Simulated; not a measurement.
Bader charge (e) of the atoms of the slab's upper half, from the top down, for a constructed model of the (111) surface of fcc Ag, a pseudomorphic layer of Al in the host's stacking (bottom of the slab: a bare face, its two planes held).

Method: PBE (plane waves to 420 eV, PAW).

Slab: 7 atoms, 14.2 Å thick at the start with caps and adatoms; k 15x15x1, smearing 0.1 eV, dipole-corrected; 2 atoms held, the rest relaxed; symmetry of the start imposed; no spin, no spin-orbit, no U. In PBE it is, or lies within 0.01 eV a 1x1 cell of, the lowest of the 2 structures of its composition computed so far; subsurface sites and larger cells were not tried.

```json
[
 {"atom": "Al7", "depth (Å)": "0.00", "Bader charge (e)": "0.28"},
 {"atom": "Ag6", "depth (Å)": "2.29", "Bader charge (e)": "-0.27"},
 {"atom": "Ag5", "depth (Å)": "4.72", "Bader charge (e)": "-0.01"},
 {"atom": "Ag4", "depth (Å)": "7.12", "Bader charge (e)": "0.00"}
]
```
